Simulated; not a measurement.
**How far PBE and PBEsol part for ZnS, 1 layer**

The parent structure is ZnS in the wurtzite structure (space group P6_3mc, No. 186; a = 3.8451 Å, c = 6.3057 Å). Axes: x lies along a and z along c of the hexagonal cell.

(Cell as relaxed with PBE.)

Levels (PAW, earlier PAW set): PBE (420 eV, scalar-relativistic without spin-orbit coupling); PBEsol (420 eV, no spin-orbit coupling).

Each level relaxes its own structure.

```csv
base,PBE,PBEsol
volume per atom,20.19 Å³,19.23 Å³
lattice parameter a,3.845 Å,3.782 Å
band gap,2.07 eV,2.15 eV
```

One thing is altered: a free-standing slab of 1 layer (4 atoms, 4 a layer) is cut normal to the y axis, with 15 Å of vacuum and the in-plane cell held at bulk.

| quantity | PBE | PBEsol |
|---|---|---|
| valence-band top at Γ (three highest levels, from the VBM) | 0.00, -0.52, -1.44 eV | … |
| band gap | 2.72 eV | … |
| shift of the gap caused by the change | +0.65 eV | … |

Q: Given the PBE results, estimate those of PBEsol.

A: 
- valence-band top at Γ (three highest levels, from the VBM), PBEsol: 0.00, -0.62, -1.55 eV
- band gap, PBEsol: 2.77 eV
- shift of the gap caused by the change, PBEsol: +0.62 eV

PBE's band gap lies 0.05 eV below PBEsol's; PBE's shift of the gap caused by the change lies 0.03 eV above PBEsol's. Neither level is exact; PBEsol is the comparison here, not a measurement.

Whether these cells are dynamically stable was not tested.
